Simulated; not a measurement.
Functionals compared on N on the 1x1 (111) surface of fcc Pd, one in a 2x2 cell, started at the site 'hollow Pd-Pd-Pd over Pd at depth 4.5 Å', in the program (plane waves, PAW). The structure was relaxed with PBE; the other rows are single points on it, each with its references at the same level. Cutoff 420 eV (500 eV for r2SCAN).

Model: 17-atom slab, 6.8 Å thick at the start under the adsorbate (thin: gaps and levels are the slab's own), 6x6x1 mesh, Fermi-Dirac 0.1 eV, dipole correction, 8 atoms held, the rest relaxed; symmetry of the start imposed; no spin, no spin-orbit, no U, no dispersion correction. At the end it is bonded to 3 Pd. In PBE it is, or lies within 0.03 eV of, the lowest of the starts that converged. These notes are the PBE run's. Adsorption energies are against ½ N2(g). A negative adsorption energy means that the adsorbate is more stable on the surface than in its reference.

```csv
functional,adsorption energy (eV),work function of the top face (eV),change of the work function (eV),rough cost of the single point
PBE,0.40,5.54,0.30,–
RPBE,0.70,5.36,0.32,roughly 70 core-seconds
r2SCAN,___,___,___,very roughly 3 core-minutes
```

Complete the blanks.


- r2SCAN, adsorption energy (eV): 0.25
- r2SCAN, work function of the top face (eV): 5.61
- r2SCAN, change of the work function (eV): 0.38

The program is a quantum-chemistry and plane-wave code.
